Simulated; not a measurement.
Consider a 16-atom cell of (Ti,Al)C started in the rock salt structure, site fractions Ti 0.875, Al 0.125, short-range order -0.14 in the first shell of the mixed sites (0 is random, a negative value favours unlike neighbours), space group Fm-3m at the end, an ordered arrangement that its symmetry holds. Its start:

```
CELL_PARAMETERS angstrom
      0.00000     4.32819     4.32819
      4.32819     0.00000     4.32819
      4.32819     4.32819     0.00000
ATOMIC_POSITIONS crystal
  Ti 0.00000 0.00000 0.00000
  Ti 0.00000 0.00000 0.50000
  Ti 0.00000 0.50000 0.00000
  Ti 0.00000 0.50000 0.50000
  Ti 0.50000 0.00000 0.00000
  Al 0.50000 0.00000 0.50000
  Ti 0.50000 0.50000 0.00000
  Ti 0.50000 0.50000 0.50000
  C  0.25000 0.25000 0.25000
  C  0.25000 0.25000 0.75000
  C  0.25000 0.75000 0.25000
  C  0.25000 0.75000 0.75000
  C  0.75000 0.25000 0.25000
  C  0.75000 0.25000 0.75000
  C  0.75000 0.75000 0.25000
  C  0.75000 0.75000 0.75000
```

All values below come from PBE (plane waves to 420 eV, PAW). Spin–orbit coupling is left out; the runs are not spin-polarised. Its k-point mesh 6×6×6, Fermi–Dirac width 0.05 eV.

The start was relaxed beforehand with the learned potential CHGNet.

Question: At what volume and bond lengths does the PBE relaxation end, and does the cell stay rock salt?

Answer: 
| Property | Result |
|---|---|
| volume per atom | 10.13 Å³ |
| C–Ti bonds | 2.164 Å on average, from 2.160 to 2.164 (42) |
| Al–C bonds | 2.168 Å on average, from 2.168 to 2.168 (6) |
| structure type | still rock salt: each metal atom has six C neighbours and each C six metal neighbours; the PBE relaxation hardly changes the pre-relaxed cell |
